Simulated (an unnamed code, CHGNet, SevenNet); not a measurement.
Ca2ZnN2 (I4/mmm, No. 139): properties by level of theory

```
level (code)     equilibrium lattice constant a (Å)  c axis length (Å)
---------------  ----------------------------------  -----------------
CHGNet-r²SCAN                                 3.570                [?]
SevenNet-l3i5                                   [?]                [?]
r²SCAN (unnamed code)                               3.572             12.500
```

Question: What belongs in the gaps?

Answer: 
- CHGNet-r²SCAN, c axis length (Å): 12.637
- SevenNet-l3i5, equilibrium lattice constant a (Å): 3.599
- SevenNet-l3i5, c axis length (Å): 12.622

The unnamed code's density-functional and Hartree–Fock values are scalar-relativistic unless marked +SOC, with PAW data made under PBE.

The computed numbers hold no vibrational or temperature effects.

The unnamed code is an electronic-structure program.
